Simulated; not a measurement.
A thermal frame of KMgF3 (cubic perovskite), cell K8Mg8F24, started from the crystal [in the run: it stayed crystalline; mean temperature 1297 K (target 1230 K); density 2.63 g/cm³, volume +20 % from the start crystal's; mean pressure -0.8 GPa against a target of 0], from MD with PBE at 1230 K. All values below come from r2SCAN (plane waves, PAW).

```json
{
  "plane_wave_cutoff": "500 eV",
  "k-points": "Γ only",
  "Fermi-Dirac width": "0.106 eV",
  "spin": "not polarised; no spin-orbit coupling"
}
```

A check of the k-sampling: on the last frame of the same run a denser mesh moved the PBE forces by 0.002 eV/Å rms, the static pressure by -0.02 GPa and the free energy by -2 meV/atom.

```yaml
crystal:
  lattice:
    - [8.47513, 0.00000, 0.00000]
    - [0.00000, 8.47513, 0.00000]
    - [0.00000, 0.00000, 8.47513]
  atoms:
    - { symbol: F, position: [0.22087, 0.92161, 0.16571] }
    - { symbol: F, position: [0.95356, 0.20197, 0.24565] }
    - { symbol: F, position: [0.17443, 0.24006, 0.99905] }
    - { symbol: Mg, position: [0.18370, 0.25241, 0.21435] }
    - { symbol: K, position: [0.96579, 0.95144, 0.95723] }
    - { symbol: F, position: [0.16634, 0.95924, 0.75018] }
    - { symbol: F, position: [0.94894, 0.15951, 0.68140] }
    - { symbol: F, position: [0.18512, 0.25840, 0.45244] }
    - { symbol: Mg, position: [0.18284, 0.23119, 0.68351] }
    - { symbol: K, position: [0.98003, 0.96462, 0.46428] }
    - { symbol: F, position: [0.16942, 0.48011, 0.20091] }
    - { symbol: F, position: [0.94031, 0.73757, 0.22273] }
    - { symbol: F, position: [0.23474, 0.68830, 0.99262] }
    - { symbol: Mg, position: [0.22556, 0.71551, 0.21584] }
    - { symbol: K, position: [0.94515, 0.44163, 0.02165] }
    - { symbol: F, position: [0.13949, 0.46715, 0.71154] }
    - { symbol: F, position: [0.92343, 0.69904, 0.75143] }
    - { symbol: F, position: [0.20106, 0.71672, 0.44582] }
    - { symbol: Mg, position: [0.18148, 0.70601, 0.73317] }
    - { symbol: K, position: [0.99838, 0.48433, 0.45009] }
    - { symbol: F, position: [0.68826, 0.94513, 0.23396] }
    - { symbol: F, position: [0.46799, 0.20541, 0.26953] }
    - { symbol: F, position: [0.68928, 0.19396, 0.96465] }
    - { symbol: Mg, position: [0.71438, 0.18625, 0.24016] }
    - { symbol: K, position: [0.48326, 0.94818, 0.95755] }
    - { symbol: F, position: [0.61386, 0.98859, 0.73904] }
    - { symbol: F, position: [0.41020, 0.24933, 0.67871] }
    - { symbol: F, position: [0.68415, 0.20948, 0.47628] }
    - { symbol: Mg, position: [0.71306, 0.19427, 0.68803] }
    - { symbol: K, position: [0.44413, 0.94294, 0.46431] }
    - { symbol: F, position: [0.75177, 0.45450, 0.22542] }
    - { symbol: F, position: [0.48149, 0.64119, 0.23373] }
    - { symbol: F, position: [0.69465, 0.73510, 0.95885] }
    - { symbol: Mg, position: [0.71659, 0.71141, 0.23303] }
    - { symbol: K, position: [0.46749, 0.43272, 0.95289] }
    - { symbol: F, position: [0.67435, 0.45144, 0.72715] }
    - { symbol: F, position: [0.43629, 0.68964, 0.69356] }
    - { symbol: F, position: [0.70594, 0.75380, 0.49806] }
    - { symbol: Mg, position: [0.68555, 0.67081, 0.73237] }
    - { symbol: K, position: [0.48558, 0.45911, 0.44570] }
```

Task: Give the forces on atoms 5, 17, 21, 23, 27, 35 (eV/Å), the static pressure (no kinetic part), the Kohn-Sham gap at the supercell's Γ point.

Result: 
| atom | Fx Fy Fz |
|---|---|
| K5 | -0.366 -0.022 0.506 |
| F17 | 0.815 0.158 -0.412 |
| F21 | 0.137 0.581 -0.068 |
| F23 | 0.546 0.365 0.511 |
| F27 | -0.356 -0.209 0.449 |
| K35 | -0.292 0.029 0.195 |
- static pressure (no kinetic part) = -4.64 GPa
- Kohn-Sham gap at the supercell's Γ point = 6.16 eV
